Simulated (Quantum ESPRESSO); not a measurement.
**Habitual settings against a tight run: Sr2Mg (Cmcm, 6 atoms in the cell)**

Self-consistent single point.

```yaml
crystal:
  lattice:
    - [2.06769, 10.09579, 0.00000]
    - [-2.06769, 10.09579, 0.00000]
    - [0.00000, 0.00000, 6.29703]
  atoms:
    - { symbol: Sr, position: [0.91612, 0.91612, 0.75000] }
    - { symbol: Sr, position: [0.08388, 0.08388, 0.25000] }
    - { symbol: Sr, position: [0.21079, 0.21079, 0.75000] }
    - { symbol: Sr, position: [0.78921, 0.78921, 0.25000] }
    - { symbol: Mg, position: [0.56044, 0.56044, 0.75000] }
    - { symbol: Mg, position: [0.43956, 0.43956, 0.25000] }
```

Method of the run: PBEsol, GBRV 1.5 ultrasoft (PBESOL) pseudopotentials (plane waves; Quantum ESPRESSO).

Base settings: ecutwfc = 40 Ry; ecutrho = 200 Ry; occupations = smearing; smearing = cold; degauss = 0.019992 Ry; potentials = {Sr: sr_pbesol_v1.uspp.F.UPF, Mg: mg_pbesol_v1.4.uspp.F.UPF}; K_POINTS = automatic 5 5 3 0 0 0; conv_thr = 1e-11 Ry.

Tight run (finer mesh or higher cutoff; not a proven limit): ecutwfc: 40 Ry → 56 Ry; ecutrho: 200 Ry → 280 Ry; conv_thr: 1e-11 Ry → 7.3e-11 Ry; K_POINTS: automatic 5 5 3 0 0 0 → automatic 7 7 5 0 0 0. It gave Fermi level (on the code's own zero) 4.99 eV; pressure -0.97 GPa; largest force (vector length) 0.064 eV/Å.

Quick runs, as changes from the base:
- A: ecutwfc: 40 Ry → 24 Ry; ecutrho: 200 Ry → 120 Ry; K_POINTS: automatic 5 5 3 0 0 0 → automatic 6 6 6 0 0 0
- B: ecutwfc: 40 Ry → 32 Ry; ecutrho: 200 Ry → 160 Ry; smearing: cold → mp; pseudopotentials: {Sr: sr_pbesol_v1.uspp.F.UPF, Mg: mg_pbesol_v1.4.uspp.F.UPF} → {Sr: sr_lda_v1.uspp.F.UPF, Mg: mg_lda_v1.4.uspp.F.UPF}; K_POINTS: automatic 5 5 3 0 0 0 → automatic 6 6 6 0 0 0 [LDA (PZ)]
- C: ecutwfc: 40 Ry → 32 Ry; ecutrho: 200 Ry → 160 Ry; smearing: cold → gauss; K_POINTS: automatic 5 5 3 0 0 0 → automatic 2 2 2 0 0 0
- D: ecutwfc: 40 Ry → 20 Ry; ecutrho: 200 Ry → 100 Ry; K_POINTS: automatic 5 5 3 0 0 0 → automatic 4 4 4 0 0 0

Energies are extrapolated to zero smearing width, which holds to low order in the width alone (under cold and Methfessel-Paxton smearing the free energy itself is taken).

Dashes: energy of B, another energy zero.

† marks runs with another functional, U, potentials or spin treatment: their distance from the tight run is not a convergence error alone.

The count of work is k-points × plane waves × bands × iterations; it is no time. Core times come from one kind of shared machine and are given to one figure; runs under 30 s give none.

The starting cell comes from a database of computed structures (which also holds hypothetical and non-ambient phases and stackings), without a prior relaxation at this level. Its lattice was rescaled by a random factor within 2.5 % of one. Without a gap this mesh is coarse (it stands for a supercell whose shortest vector is 19 Å).

```tsv
run	energy less tight (meV/atom)	pressure less tight (GPa)	largest miss in a force vector (eV/Å)	count of work / tight	core time / tight (rough)
A	513.6	-11.04	0.028	0.33	0.3
B†	–	-1.57	0.032	0.47	0.4
C	-1.8	-1.19	0.049	0.058	0.07
D	2118.7	-35.70	0.035	0.10	0.08
```

Among the runs at the tight run's level, the energy misses run from 1.8 to 2118.7 meV/atom.

Left out of this page: 1 run of the series outside the window shown, repeating another row's setting, or not comparable.
